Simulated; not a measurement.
Base system: Cu in the fcc (Cu type) structure (space group Fm-3m, No. 225; a = 3.6297 Å).

(Cell as relaxed with PBE.)

Levels (PAW): PBE (420 eV, scalar-relativistic without spin-orbit coupling); r2SCAN (500 eV, without spin-orbit coupling).

Each level relaxes its own structure.

| base | PBE | r2SCAN |
|---|---|---|
| volume per atom | 11.96 Å³ | 11.44 Å³ |
| lattice parameter a | 3.630 Å | 3.577 Å |
| band gap | zero | zero |

Perturbation: Ni replaces 25.0 % of the Cu, ordered in a cell of 4 atoms (starting symmetry Pmmm) and fully relaxed.

```csv
quantity,PBE,r2SCAN
mixing energy (to 0.01 eV only: unlike meshes or grids),+0.01 eV/atom,[?]
shortest interatomic distance,2.514 Å,[?]
```

Question: Given the PBE results, estimate those of r2SCAN.

Answer: 
- mixing energy (to 0.01 eV only: unlike meshes or grids), r2SCAN: +0.03 eV/atom
- shortest interatomic distance, r2SCAN: 2.480 Å

PBE's mixing energy lies 0.02 eV/atom below r2SCAN's; PBE's shortest interatomic distance lies 0.034 Å above r2SCAN's (1.4 %). Neither level is exact; r2SCAN is the comparison here, not a measurement.

Other magnetic orders, which the real material may have, were not ruled out. Each cell is one ordered arrangement of few atoms, which overstates ordering effects compared with a random alloy. No phonon test of stability was made. Starting moments died away, wholly or in part, for x(Ni) = 0.25, 4 atoms, Pmmm; another magnetic solution may exist. Spin-polarised in the final run: PBE Ni and r2SCAN Ni; the other runs are not.
